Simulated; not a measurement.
A geometry from early in the relaxation of the (0001) surface of hcp Hf, one row in 4 of the top plane missing (bottom of the slab: a bare face, its two planes held).

```
CELL_PARAMETERS angstrom
      3.20485     0.00000     0.00000
     -6.40971    11.10194     0.00000
      0.00000     0.00000    29.00000
ATOMIC_POSITIONS crystal
  Hf 0.66667 0.08333 0.28158
  Hf 0.66667 0.33333 0.28158
  Hf 0.66667 0.58333 0.28158
  Hf 0.66667 0.83333 0.28158
  Hf 0.33333 0.16667 0.36895
  Hf 0.33333 0.41667 0.36895
  Hf 0.33334 0.66667 0.36895
  Hf 0.33333 0.91667 0.36895
  Hf 0.66800 0.08398 0.45736
  Hf 0.66555 0.33277 0.45756
  Hf 0.66665 0.58332 0.45754
  Hf 0.66662 0.83330 0.45726
  Hf 0.33246 0.16624 0.54749
  Hf 0.33376 0.41691 0.54369
  Hf 0.33588 0.66796 0.54402
  Hf 0.33704 0.91854 0.54400
  Hf 0.66692 0.08345 0.63184
  Hf 0.66961 0.33480 0.63218
  Hf 0.66906 0.58452 0.63420
  Hf 0.67128 0.83563 0.63419
  Hf 0.34414 0.42206 0.71350
  Hf 0.33238 0.66620 0.71547
  Hf 0.30716 0.90358 0.71394
```

Slab: 23 atoms, 12.7 Å thick at the start; k 13x4x1, smearing 0.1 eV, dipole-corrected; one frame; held to the part of the start's symmetry that mesh and held atoms allow; no spin, no spin-orbit, no U.

### Question
Which of the free atoms feel forces over three tenths of the largest in PBE, and what are they? Held atoms (counted from 1): 1, 2, 3, 4, 5, 6, 7, 8.

### Answer


| atom | Fx (eV/Å) | Fy | Fz |
|---|---|---|---|
| Hf20 | 0.00 | -0.02 | -0.63 |
| Hf19 | 0.00 | 0.15 | -0.38 |
| Hf23 | 0.00 | 0.05 | 0.37 |
| Hf21 | 0.00 | -0.24 | 0.22 |
| Hf17 | 0.00 | 0.06 | 0.24 |
| Hf22 | 0.00 | -0.03 | 0.20 |
